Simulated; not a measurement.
Amorphous Hf18O37Sr

Preparation: random packing, a CHGNet melt and quench, and a DFT relaxation. O atoms were pushed apart under 1.9 Å during the dynamics, to hinder bonds among them. The hot cell started wider than the set density and was brought back towards it in steps. It is the lowest in DFT energy of 2 quenches. It is a model cell: composition and starting density were chosen by hand, and all elements were melted together. No dispersion term was used. Cycles of charging and discharging annealed it further.

Methods: PBE, scalar-relativistic without spin-orbit coupling; r2SCAN, scalar-relativistic without spin-orbit coupling; HSE06, scalar-relativistic without spin-orbit coupling. Geometry, pressure, stress and energy are those of the PBE run. Its sampling: a 2×2×2 Γ-centred mesh; Fermi-Dirac width 0.02 eV; no spin polarisation. Other functionals are single points at the zone centre (r2SCAN at 500 eV; exact exchange cut at the cell's faces), free to take moments where seeds were set. At PBE the levels at the filled edge of the gap are localised (band-tail or defect states).

| Quantity | Result |
|---|---|
| Number of atoms in the cell | 56 |
| Density (held, not predicted) | 8.83 g/cm³ |
| Volume per atom | 88.2 bohr³ |
| Pressure on a 2×2×2 Γ-centred mesh | -0.59 GPa |
| Largest force and stress component on that mesh (the relaxation ran on the zone centre alone) | 0.12 eV/Å and 1.4 GPa |
| Energy relative to HfO2 (P2_1/c) + SrHfO3 (I4/mcm) (lowest mix at this level among the phases computed, not always the ambient ones) | 0.190 eV/atom |
| Level gap on a 2×2×2 Γ-centred mesh (PBE) | 3.76 eV |
| Level gap at the zone centre (PBE) | 3.85 eV |
| Level gap at the zone centre (r2SCAN) | 4.33 eV |
| Level gap at the zone centre (HSE06) | 5.44 eV |

Cut-offs for bonds: Hf-Hf 3.34 Å, Hf-O 2.70 Å, Hf-Sr 3.76 Å, O-O 1.58 Å, O-Sr 3.13 Å, Sr-Sr 4.18 Å. Two cations that share two anions don't count as bonded, nor two that share one unless they lie closer than Hf-Hf 3.25 Å, Hf-Sr 3.66 Å, Sr-Sr 4.07 Å.

```yaml
Mean coordination of Hf by anions: 6.33 (2 with 5, 9 with 6, 6 with 7, 1 with 8)
Mean coordination of O: 3.30 (2 with 2, 22 with 3, 13 with 4)
Mean coordination of Sr by anions: 8.00 (1 with 8)
Mean Hf-O bond: 2.153 Å (spread 0.132 Å, 114 counted)
Mean O-Sr bond: 2.759 Å (spread 0.210 Å, 8 counted)
```

Its density started from a set value of 8.83 g/cm³. The quench (nominally 380 K/ps over its main leg) was far faster than any real one, so the model tends to hold more defects than a real film. One small periodic cell is one sample of the glass; other quenches scatter about these values. The volume was held where the preparation left it, at a PBE pressure of -0.6 GPa (tension). Stress components on the final sampling reach 1.4 GPa. Cycles of charging lowered its energy after that relaxation.
